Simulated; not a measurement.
GaP under load (space group I-4m2), PBE with spin-orbit coupling, rigid bands. Condition of this run: biaxial stress in (001) of -1.4 GPa (compression positive) (the target of the relaxation). Band gap 1.41 eV, N_c = 1.23e19 cm⁻³ and N_v = 7.76e18 cm⁻³ at 300 K, conductivity masses along x (a = (0.00, 2.75, 2.69) Å; b = (2.75, 0.00, 2.69) Å; c = (2.75, 2.75, 0.00) Å) of 0.252 mₑ (electrons) and 0.458 mₑ (holes). Take k_BT = 0.02585 eV.

Q: Find the intrinsic carrier density and the intrinsic Fermi level.

A: n_i = √(N_c N_v) exp(−E_g/2k_BT) = 9.77e18 × exp(−27.27) = 1.4e7 cm⁻³. The level lies (k_BT/2) ln(N_v/N_c) = -6 meV from mid-gap (positive towards the conduction band). Each 0.1 eV added to the gap lowers n_i by a factor of 6.9.

Q: What thermal injection velocity √(2k_BT/πm) limits a ballistic channel along the direction named?

A: 1.07e7 cm/s for electrons and 7.95e6 cm/s for holes, a ratio of √(m_h/m_e) = 1.35, for dilute carriers.

Q: What built-in voltage has an abrupt junction with N_A = 1e17 and N_D = 1e17 cm⁻³, all dopants ionised?

A: V_bi = E_g/e − (k_BT/e) ln(N_c N_v/(N_A N_D)) = 1.41 − 0.02585 × 9.16 = 1.17 V, for the computed gap.

Rigid bands with the computed gap; masses take one relaxation time for all states. Geometry: cell and atoms relaxed with PBEsol.
